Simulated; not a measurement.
Defect: interstitial H in chalcopyrite CuGaSe2, charge state +1. Computed with PBE, PAW (plane waves to 420 eV).

Input file:

Input:
```yaml
crystal:
  lattice:
    - [11.33965107, 0.0, 0.0]
    - [0.0, 11.33965107, 0.0]
    - [0.0, 0.0, 11.26717712]
  atoms:
    - { symbol: Cu, position: [0.0008715, -0.0014216, -0.0013891] }
    - { symbol: Cu, position: [0.0024646, 0.5016892, -0.0027242] }
    - { symbol: Cu, position: [0.4977126, 0.0002565, 0.0015232] }
    - { symbol: Cu, position: [0.4950286, 0.4951649, -0.0031004] }
    - { symbol: Cu, position: [0.0033331, 0.2489791, 0.2479101] }
    - { symbol: Cu, position: [0.0000254, 0.7481039, 0.2493784] }
    - { symbol: Cu, position: [0.5010675, 0.2468161, 0.2490961] }
    - { symbol: Cu, position: [0.492456, 0.7671026, 0.273865] }
    - { symbol: Ga, position: [0.2501125, 0.2493984, -0.0004582] }
    - { symbol: Ga, position: [0.2491868, 0.7501484, -0.0002654] }
    - { symbol: Ga, position: [0.7507399, 0.2486737, -0.0046453] }
    - { symbol: Ga, position: [0.7590553, 0.7550549, -0.0104103] }
    - { symbol: Ga, position: [0.2474326, 0.0022669, 0.2509738] }
    - { symbol: Ga, position: [0.2484939, 0.498784, 0.2480566] }
    - { symbol: Ga, position: [0.752028, 0.0049662, 0.2495996] }
    - { symbol: Ga, position: [0.7614094, 0.4860557, 0.2575238] }
    - { symbol: Se, position: [0.3791683, 0.3731894, 0.126282] }
    - { symbol: Se, position: [0.3760696, 0.8766692, 0.1268201] }
    - { symbol: Se, position: [0.8839549, 0.3718856, 0.1205815] }
    - { symbol: Se, position: [0.8808631, 0.8751231, 0.1247101] }
    - { symbol: Se, position: [0.1253266, 0.3701775, 0.3745549] }
    - { symbol: Se, position: [0.1224775, 0.8719716, 0.3735457] }
    - { symbol: Se, position: [0.6230298, 0.3675527, 0.3765724] }
    - { symbol: Se, position: [0.6296765, 0.8794841, 0.3817462] }
    - { symbol: Se, position: [0.1204662, 0.1236144, 0.1225733] }
    - { symbol: Se, position: [0.1208535, 0.6252225, 0.1240091] }
    - { symbol: Se, position: [0.6217723, 0.1246936, 0.1229082] }
    - { symbol: Se, position: [0.6342998, 0.607492, 0.1079763] }
    - { symbol: Se, position: [0.3733506, 0.1308094, 0.374577] }
    - { symbol: Se, position: [0.3705059, 0.6271501, 0.3782995] }
    - { symbol: Se, position: [0.8771007, 0.1322813, 0.3753168] }
    - { symbol: Se, position: [0.8756287, 0.6281376, 0.375594] }
    - { symbol: Cu, position: [0.2491168, 0.2499937, 0.500068] }
    - { symbol: Cu, position: [0.2457059, 0.7519014, 0.4994014] }
    - { symbol: Cu, position: [0.7499689, 0.2497225, 0.5010325] }
    - { symbol: Cu, position: [0.753275, 0.7515186, 0.5002862] }
    - { symbol: Cu, position: [0.2498228, -0.0015319, 0.7497312] }
    - { symbol: Cu, position: [0.2515998, 0.5000311, 0.7510481] }
    - { symbol: Cu, position: [0.7462818, 0.0010619, 0.7491598] }
    - { symbol: Cu, position: [0.7486052, 0.5011176, 0.7481459] }
    - { symbol: Ga, position: [-0.0001001, 0.0011367, 0.5001156] }
    - { symbol: Ga, position: [0.0017226, 0.4990078, 0.5015728] }
    - { symbol: Ga, position: [0.4990746, 0.0063463, 0.5054472] }
    - { symbol: Ga, position: [0.4986704, 0.5000136, 0.5025018] }
    - { symbol: Ga, position: [-0.0000041, 0.2490488, 0.7492317] }
    - { symbol: Ga, position: [0.0021637, 0.7501005, 0.7457342] }
    - { symbol: Ga, position: [0.4974653, 0.2514469, 0.7521931] }
    - { symbol: Ga, position: [0.4998911, 0.7501332, 0.7481733] }
    - { symbol: Se, position: [0.1301321, 0.1241386, 0.624996] }
    - { symbol: Se, position: [0.1317392, 0.623837, 0.6250745] }
    - { symbol: Se, position: [0.6287285, 0.1296777, 0.6281442] }
    - { symbol: Se, position: [0.6299013, 0.6262643, 0.6222638] }
    - { symbol: Se, position: [0.3738984, 0.1194123, 0.874407] }
    - { symbol: Se, position: [0.3748663, 0.6217891, 0.8757734] }
    - { symbol: Se, position: [0.875781, 0.1180312, 0.872959] }
    - { symbol: Se, position: [0.8777756, 0.620295, 0.870431] }
    - { symbol: Se, position: [0.3691308, 0.3742756, 0.6251222] }
    - { symbol: Se, position: [0.369246, 0.8748878, 0.6240243] }
    - { symbol: Se, position: [0.8707404, 0.3751159, 0.6255675] }
    - { symbol: Se, position: [0.8708049, 0.8777732, 0.6259741] }
    - { symbol: Se, position: [0.126028, 0.3783563, 0.8739741] }
    - { symbol: Se, position: [0.1256624, 0.8780917, 0.8743124] }
    - { symbol: Se, position: [0.6245376, 0.3800694, 0.8729281] }
    - { symbol: Se, position: [0.6231638, 0.8810708, 0.875203] }
    - { symbol: H, position: [0.5685109, 0.6925566, 0.1954663] }
  symmetry: { detect: false }
basis:
  ecutwfc: 420
  ecutrho_ratio: 4
  xc_grid: 2
kpoints:
  mp_grid: { grid: [1, 1, 1], shift: [0.25, 0.25, 0.25] }
hamiltonian:
  xc: pbe
  dispersion: none
  pseudopotentials: { kind: paw }
total_charge: 1
scf:
  occupations: { method: fermi_dirac, width: 0.05 }
  n_extra_bands: 33
  lower_state_search: "off"
relax:
  f_tol: 0.025
  max_steps: 70
  adjacent_minimum: "off"
  escape_saddle: false
output:
  forces: true
```

What the program printed (shortened: later set-up and iteration lines, positions, band rows cut):

```
Relaxation: its limit of steps is 70 (relax.max_steps)
WARN dft: RAYON_NUM_THREADS=8 ignored (pool sized by the plan → 8); use --threads N
Pseudopotentials: kind: paw
Pseudopotential: Cu, paw, valence charge 19
Pseudopotential: Ga, paw, valence charge 13
Pseudopotential: Se, paw, valence charge 16
Pseudopotential: H, paw, valence charge 1
Functional definition: PBE
Crystal: 65 atoms, lattice volume = 1448.820 Å³
Basis set: ecut = 420 eV, 28337 PW (Γ), exchange–correlation on 160×160×160 points (8 copies of the dense FFT grid, shifted against one another)
Bands: 545, of which v1, the nominal top of the filled ones, is band 512 counted from 1 (511 counted from 0)
Symmetry: 1 space group operations
k-points: 1
Initial density: superposition of atomic densities (neutral atoms scaled as one to the charged cell's electrons …
Initial wavefunctions: pseudopotential atomic-orbital guess
Eigensolver: davidson
Functional: x = pbe(κ = 0.804, μ = 0.2195149727645171), c = pbe(β = 0.06672455060314922)
SCF iter   1: F=—  HF=-341595.415108 eV  |F-HF|=—  |Δ(HF+E_count)|=         —  Δρ=1.00e-2  dr2=1.07e0  ethr=1.77e-3  ⟨swp⟩=6.0  Hψ=2050  notcnv=0
all-band conjugate gradients solve this SCF's bands
preconditioner: auto → Resta (q_TF=auto, 2.575 Å⁻¹)
SCF iter   2: F=—  HF=-341595.387062 eV  |F-HF|=—  |Δ(HF+E_count)|=   2.80e-2  Δρ=9.34e-3  dr2=7.52e-1  ethr=1.04e-4  ⟨swp⟩=2.0  Hψ=1212  notcnv=0  defer=15
SCF iter   3: F=—  HF=-341595.216277 eV  |F-HF|=—  |Δ(HF+E_count)|=   1.71e-1  Δρ=2.19e-3  dr2=6.70e-2  ethr=7.35e-5  ⟨swp⟩=2.0  Hψ=1057  notcnv=0  defer=15
SCF iter   4: F=—  HF=-341595.205372 eV  |F-HF|=—  |Δ(HF+E_count)|=   1.09e-2  Δρ=1.10e-3  dr2=1.28e-2  ethr=6.54e-6  ⟨swp⟩=2.0  Hψ=786  notcnv=0  defer=15
SCF iter   5: F=—  HF=-341595.206101 eV  |F-HF|=—  |Δ(HF+E_count)|=   7.29e-4  Δρ=1.23e-3  dr2=1.41e-2  ethr=1.25e-6  ⟨swp⟩=2.0  Hψ=1042  notcnv=0  defer=15
SCF iter   6: F=—  HF=-341595.204708 eV  |F-HF|=—  |Δ(HF+E_count)|=   1.39e-3  Δρ=7.81e-4  dr2=5.68e-3  ethr=1.25e-6  ⟨swp⟩=2.0  Hψ=1042  notcnv=0  defer=15
SCF iter   7: F=—  HF=-341595.203248 eV  |F-HF|=—  |Δ(HF+E_count)|=   1.46e-3  Δρ=2.17e-4  dr2=5.10e-4  ethr=5.55e-7  ⟨swp⟩=2.0  Hψ=1215  notcnv=0  defer=13
SCF iter   8: F=—  HF=-341595.203237 eV  |F-HF|=—  |Δ(HF+E_count)|=   1.07e-5  Δρ=1.11e-4  dr2=1.49e-4  ethr=4.98e-8  ⟨swp⟩=2.0  Hψ=1044  notcnv=0  defer=13
SCF iter   9: F=—  HF=-341595.203263 eV  |F-HF|=—  |Δ(HF+E_count)|=   2.62e-5  Δρ=1.27e-4  dr2=1.60e-4  ethr=1.45e-8  ⟨swp⟩=2.0  Hψ=1044  notcnv=0  defer=13
SCF iter  10: F=-341595.203240 eV  HF=-341595.203237 eV  |F-HF|=3.26e-6  |Δ(HF+E_count)|=   2.66e-5  Δρ=1.37e-5  dr2=3.60e-6  ethr=1.53e-9  ⟨swp⟩=2.0  Hψ=2089  notcnv=0
SCF 1 converged in 10 iterations: F = -341595.203240 eV  dr2 = 3.60e-6
relax step   1: F+E_penalty+E_count = -341595.20323979 eV  Δ(F+E_penalty+E_count) = +0.000e0 eV  max|allowed force component| = 1.278e0 eV/Å  Δτ_max = 0.0000 Å  (10 SCF iters, dr2 threshold 1.56e-5 eV, accepted)
density extrapolation: transplant  |δρ|_rms = 3.477e-2 e/Å³  SAD shift = 2.216e-1 e/Å³
SCF 2 converged in 7 iterations: F = -341595.398445 eV  dr2 = 1.12e-5
relax step   2: F+E_penalty+E_count = -341595.39844542 eV  Δ(F+E_penalty+E_count) = -1.952e-1 eV  max|allowed force component| = 8.405e-1 eV/Å  Δτ_max = 0.0814 Å  (7 SCF iters, dr2 threshold 1.00e-4 eV, accepted)
density extrapolation: transplant  |δρ|_rms = 3.473e-2 e/Å³  SAD shift = 2.550e-1 e/Å³
SCF 3 converged in 7 iterations: F = -341595.498094 eV  dr2 = 1.34e-5
relax step   3: F+E_penalty+E_count = -341595.49809397 eV  Δ(F+E_penalty+E_count) = -9.965e-2 eV  max|allowed force component| = 3.289e-1 eV/Å  Δτ_max = 0.1579 Å  (7 SCF iters, dr2 threshold 4.41e-5 eV, accepted)
density extrapolation: transplant  |δρ|_rms = 3.468e-2 e/Å³  SAD shift = 1.359e-1 e/Å³
SCF 4 converged in 7 iterations: F = -341595.520794 eV  dr2 = 5.89e-6
relax step   4: F+E_penalty+E_count = -341595.52079386 eV  Δ(F+E_penalty+E_count) = -2.270e-2 eV  max|allowed force component| = 1.474e-1 eV/Å  Δτ_max = 0.0687 Å  (7 SCF iters, dr2 threshold 1.66e-5 eV, accepted)
density extrapolation: transplant  |δρ|_rms = 3.469e-2 e/Å³  SAD shift = 1.373e-1 e/Å³
SCF 5 converged in 8 iterations: F = -341595.511989 eV  dr2 = 2.97e-6
relax step   5: F+E_penalty+E_count = -341595.51198903 eV  Δ(F+E_penalty+E_count) = +8.805e-3 eV  max|allowed force component| = 1.601e-1 eV/Å  Δτ_max = 0.1428 Å  (8 SCF iters, dr2 threshold 3.33e-6 eV, rejected (line search))
density extrapolation: transplant  |δρ|_rms = 3.471e-2 e/Å³  SAD shift = 8.249e-2 e/Å³
SCF 6 converged in 11 iterations: F = -341595.528652 eV  dr2 = 2.12e-8
relax step   6: F+E_penalty+E_count = -341595.52865241 eV  Δ(F+E_penalty+E_count) = -7.859e-3 eV  max|allowed force component| = 4.257e-2 eV/Å  Δτ_max = 0.0456 Å  (11 SCF iters, accepted)
density extrapolation: transplant  |δρ|_rms = 3.471e-2 e/Å³  SAD shift = 2.433e-2 e/Å³
SCF 7 converged in 8 iterations: F = -341595.529722 eV  dr2 = 9.59e-8
relax step   7: F+E_penalty+E_count = -341595.52972245 eV  Δ(F+E_penalty+E_count) = -1.070e-3 eV  max|allowed force component| = 7.596e-3 eV/Å  Δτ_max = 0.0152 Å  (8 SCF iters, accepted)
SCF converged after 8 iterations
Free energy (F): -341595.529722 eV
Harris-Foulkes:  -341595.529723 eV  (|F-HF|=7.74e-8)
Internal energy: -341595.529687 eV  (E = F + TS)
E sigma→0 (E₀):  -341595.529705 eV
Entropy (-TS):   -0.000036 eV (-0.001 meV/atom)
Fermi energy:    8.702657 eV
--- Per-component energies (eV) ---
  E_band       = -21435.325214
  E_kinetic    = 10431.688602
  E_local      = -202522.648862  (includes V_loc(G=0)·N_el)
  E_nonlocal   = -5864.301623
  E_hartree    = 94734.262618
  E_xc         = -5840.321877
  E_vxc        = -5875.960655  (∫ρ·V_xc dr)
  E_paw        = -119738.248354  (= ΣΔE_a)
  E_vpaw       = -7072.573337  (= ΣTr[D̂ρ^β])
  E_aug_tail   = -0.016473  (compensation charges beyond the density's cutoff)
  E_ewald      = -112795.943718
  E_smearing   = -0.000036  (= −TS)
  E_closure    = 0.000000  (closes the sum)
  E_deformation_potential = 13.644300  (in the stress; not in F)
  Σ components = -341595.529722   (vs F -341595.529722, Δ=0.00e0)
  [band-id]    e_kinetic+e_local+e_nonlocal+2·e_hartree+e_vxc+e_vpaw+e_augmentation_tail = -21435.287110   (vs E_band -21435.325214, Δ=3.81e-2)
--- Forces (eV/Å), atoms counted from 1 ---
  atom   1  Cu    -0.00099732     0.00165691    -0.00010574
  atom   2  Cu    -0.00127902     0.00362345     0.00079897
  atom   3  Cu    -0.00310305     0.00001425     0.00143473
  atom   4  Cu    -0.00064430     0.00581211     0.00308054
  atom   5  Cu     0.00100833    -0.00105357     0.00000652
  atom   6  Cu    -0.00051479    -0.00118382    -0.00003221
  atom   7  Cu     0.00149524    -0.00073488    -0.00006612
  atom   8  Cu    -0.00296260    -0.00173896     0.00081827
  atom   9  Ga     0.00127705     0.00234561     0.00082743
  atom  10  Ga     0.00181335     0.00170973    -0.00078706
  atom  11  Ga     0.00334680     0.00237170     0.00057594
  atom  12  Ga     0.00362958    -0.00237907    -0.00138125
  atom  13  Ga     0.00085967     0.00116432     0.00273303
  atom  14  Ga     0.00101818     0.00064207     0.00189455
  atom  15  Ga     0.00236068     0.00274572     0.00092403
  atom  16  Ga     0.00486622    -0.00114849     0.00397677
  atom  17  Se    -0.00209461    -0.00191753    -0.00045228
  atom  18  Se    -0.00009299    -0.00343734    -0.00084284
  atom  19  Se    -0.00144398    -0.00118661    -0.00396217
  atom  20  Se    -0.00100971    -0.00081424    -0.00260362
  atom  21  Se    -0.00121144     0.00025686    -0.00033557
  atom  22  Se     0.00079124     0.00080451     0.00144788
  atom  23  Se    -0.00148340     0.00026053    -0.00105954
  atom  24  Se     0.00291748     0.00169905     0.00378262
  atom  25  Se    -0.00059827     0.00111019    -0.00092684
  atom  26  Se    -0.00202859    -0.00090286     0.00004349
  atom  27  Se     0.00071669    -0.00004993     0.00187619
  atom  28  Se    -0.00759661     0.00284604    -0.00446238
  atom  29  Se    -0.00268049     0.00165925    -0.00253025
  atom  30  Se    -0.00348476     0.00367281    -0.00586047
  atom  31  Se    -0.00266098     0.00076746     0.00045985
  atom  32  Se    -0.00156317    -0.00157171    -0.00430848
  atom  33  Cu     0.00143110     0.00073610     0.00064872
  atom  34  Cu     0.00311054    -0.00097985    -0.00272561
  atom  35  Cu     0.00195232     0.00059777     0.00095346
  atom  36  Cu    -0.00025460     0.00141094    -0.00128911
  atom  37  Cu     0.00155004    -0.00055085     0.00036247
  atom  38  Cu    -0.00150914     0.00138060     0.00018172
  atom  39  Cu     0.00010032    -0.00090241     0.00005993
  atom  40  Cu    -0.00191583    -0.00000233     0.00385812
  atom  41  Ga     0.00109591     0.00087189     0.00224335
  atom  42  Ga     0.00002901    -0.00290844     0.00388687
  atom  43  Ga    -0.00062014    -0.00031771     0.00215652
  atom  44  Ga     0.00185568    -0.00203862     0.00472953
  atom  45  Ga     0.00035551     0.00122697     0.00162623
  atom  46  Ga     0.00031820    -0.00072270     0.00072763
  atom  47  Ga    -0.00130326    -0.00074611     0.00110706
  atom  48  Ga    -0.00058314     0.00071901     0.00056799
  atom  49  Se    -0.00113821    -0.00195555    -0.00180384
  atom  50  Se     0.00011962    -0.00332243     0.00270627
  atom  51  Se     0.00207437    -0.00179367    -0.00218487
  atom  52  Se    -0.00093355    -0.00196595    -0.00280723
  atom  53  Se     0.00066897    -0.00162636    -0.00158398
  atom  54  Se    -0.00082755    -0.00146158     0.00115661
  atom  55  Se     0.00322969    -0.00152261     0.00038779
  atom  56  Se     0.00244103    -0.00417235     0.00007774
  atom  57  Se     0.00030700     0.00078069    -0.00117571
  atom  58  Se    -0.00067825     0.00145728     0.00192950
  atom  59  Se     0.00147946    -0.00024285    -0.00014239
  atom  60  Se    -0.00028586     0.00362794     0.00208938
  atom  61  Se    -0.00199773    -0.00018057    -0.00387440
  atom  62  Se    -0.00184315    -0.00068635    -0.00189614
  atom  63  Se     0.00336924     0.00147056    -0.00329449
  atom  64  Se    -0.00080962    -0.00119900    -0.00250247
  atom  65  H      0.00052516    -0.00207487    -0.00119495
  max |Σ_I F_I| component: 5.43e-5 eV/Å
--- Band table ---
  band table: none
--- Relaxed structure (7 steps of the walk, 6 accepted, 0 SCFs on fresh bases) ---
  F+E_penalty+E_count = -341595.52972245 eV   max|allowed force component| = 7.596e-3 eV/Å
```
